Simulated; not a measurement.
A 65-atom cell of C on the As site + 1 H in zinc-blende InAs, charge 0, off equilibrium (a step of a relaxation). Computed with PBE, PAW (plane waves to 420 eV). 2×2×2 shifted k-points, no spin polarisation. The relaxation began from host sites, with small random moves. Other starts of this defect can end lower.

```
65
Lattice="12.371 0.000 0.000 0.000 0.000 -12.371 0.000 12.371 0.000" Properties=species:S:1:pos:R:3 pbc="T T T"
In     0.006    -0.001     0.002
In     0.052     3.132    -3.040
In     2.999     3.153    -0.092
In     3.105    -0.005    -3.083
C      1.647     4.683    -1.468
As     1.561     1.555    -4.625
As     4.640     1.546    -1.541
As     4.625     4.651    -4.621
In     0.088     6.059    -0.091
In    -0.002     9.276    -3.088
In     3.094     9.274     0.001
In     2.959     6.074    -2.995
As     1.548    10.826    -1.546
As     1.543     7.728    -4.633
As     4.624     7.718    -1.556
As     4.639    10.821    -4.643
In    -0.010     0.001    -6.188
In    -0.004     3.094    -9.276
In     3.102     3.104    -6.183
In     3.090    -0.001    -9.284
As     1.546     4.638    -7.732
As     1.540     1.551   -10.825
As     4.636     1.542    -7.732
As     4.632     4.628   -10.834
In     0.006     6.185    -6.184
In     0.001     9.277    -9.279
In     3.090     9.273    -6.189
In     3.100     6.183    -9.278
As     1.546    10.830    -7.729
As     1.543     7.719   -10.830
As     4.643     7.731    -7.730
As     4.637    10.822   -10.822
In     6.185    -0.008    -0.003
In     6.177     3.097    -3.089
In     9.274     3.100     0.002
In     9.273    -0.002    -3.103
As     7.733     4.639    -1.550
As     7.731     1.552    -4.638
As    10.835     1.558    -1.536
As    10.841     4.644    -4.620
In     6.181     6.183    -0.003
In     6.186     9.274    -3.091
In     9.280     9.268    -0.005
In     9.283     6.193    -3.082
As     7.737    10.825    -1.546
As     7.735     7.728    -4.641
As    10.844     7.717    -1.535
As    10.828    10.828    -4.638
In     6.185     0.001    -6.184
In     6.186     3.092    -9.277
In     9.280     3.093    -6.185
In     9.279    -0.006    -9.285
As     7.735     4.641    -7.727
As     7.732     1.544   -10.827
As    10.820     1.546    -7.733
As    10.827     4.633   -10.826
In     6.180     6.180    -6.178
In     6.185     9.280    -9.274
In     9.280     9.278    -6.183
In     9.278     6.184    -9.277
As     7.734    10.825    -7.728
As     7.728     7.731   -10.821
As    10.826     7.731    -7.728
As    10.827    10.822   -10.830
H      2.321     5.421    -0.720
```

Question: Which atoms (counted from 1) feel the largest forces, and how much energy is released by the end of this relaxation?

Answer: 
```tsv
atom	Fx	Fy	Fz	size (eV/Å)
C5	1.26	1.46	1.42	2.40
H65	-1.12	-1.22	-1.22	2.06
In3	-0.35	0.18	-0.38	0.55
In9	0.13	-0.30	-0.36	0.48
In12	-0.28	-0.36	0.14	0.48
In2	0.24	0.25	0.25	0.42
```
Relaxation lowers the energy by 1.04 eV.
